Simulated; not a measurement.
Structures of equal composition on the (100) surface of rock-salt TaC: a layer of Ag, one atom over each C; a layer of Ag, one atom over each Ta. The slabs share one bottom face, and each structure is named by its start. These are constructed structures in small cells; real faces may alloy, dewet or reconstruct in larger ones, and not all known structures of the face are among them. Slabs of about 14 Å with all that they carry, Fermi-Dirac smearing of 0.1 eV. Bottom of the slabs: a bare face, its two planes held. Relaxed from the named starts with such symmetry as they have, on meshes of like density; energies extrapolated to zero smearing; no spin-orbit coupling, no U. Spin-polarised runs, if any, are marked in brackets, and their order is one that fits the cell; the others ran without spin.

Host crystal: rock-salt TaC, a metal or without a clear band gap (PBE).

Level of theory: PBE (plane waves to 420 eV, PAW).

### Question
Order them by energy per 1x1 cell (lowest first) at the level PBE.

### Answer
a layer of Ag, one atom over each C (0.000 eV), a layer of Ag, one atom over each Ta (0.272 eV)
